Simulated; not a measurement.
Consider HgS in the zinc blende structure (space group F-43m, No. 216; a = 5.9916 Å). Axes: x, y, z lie along the cube axes.

Level of theory: plane-wave PAW DFT at the PBE level (unnamed code 420 eV), no SOC.

For the base:

The shortest interatomic distance is 2.594 Å and the band gap is zero.

The change: a pure shear with ε_xy = ε_yx = 0.0200, atoms relaxed at fixed cell.

Q: What does the calculation give for the energy relative to the base after the change?

A: The energy increases by 3.3 meV/atom.

Q: What happens to the largest internal atomic displacement?

A: The largest internal atomic displacement amounts to 0.029 Å.

Q: Predict the new shortest interatomic distance.

A: The shortest interatomic distance is nearly the same (2.594 Å against 2.595 Å).

Q: How does this affect the band gap?

A: The band gap remains zero.

With Hg present, leaving out spin-orbit coupling can change the band edges. The cells carry an imposed strain or load. No phonon test of stability was made. The final runs are not spin-polarised. The zero or small gap of HgS can change with the level of theory.
